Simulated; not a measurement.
**Pressure series in SrVO3**

The reference is SrVO₃ in the cubic perovskite structure (space group Pm-3m, No. 221; a = 3.841 Å; ferromagnetic).

Cell and atoms are relaxed at each pressure.

The values are results of an electronic-structure code, r2SCAN, PAW, cutoff 500 eV, without spin-orbit coupling, not measurements.

Q: Only one of these ends up non-magnetic. Which?
(A) pressure −1 GPa
(B) pressure −2 GPa
(C) pressure 50 GPa
(D) pressure 3 GPa
(E) pressure 7 GPa

A: C, pressure 50 GPa. Computed: pressure 50 GPa: non-magnetic; pressure −2 GPa: ferromagnetic; pressure 7 GPa: ferromagnetic; pressure −1 GPa: ferromagnetic; pressure 3 GPa: ferromagnetic

Real SrVO₃ is a paramagnetic metal without magnetic order, so the ferromagnetism at low pressure is a failure of r2SCAN here. Other magnetic orders were not ruled out. Load acts through the strain it causes; cell and atoms are relaxed under it. Stability against distortions was not tested. Competing high-pressure phases were not computed. Starting moments died away, wholly or in part, for pressure 50 GPa; another magnetic solution may exist. No Hubbard U is applied, and correlation can decide whether such a compound is a metal.
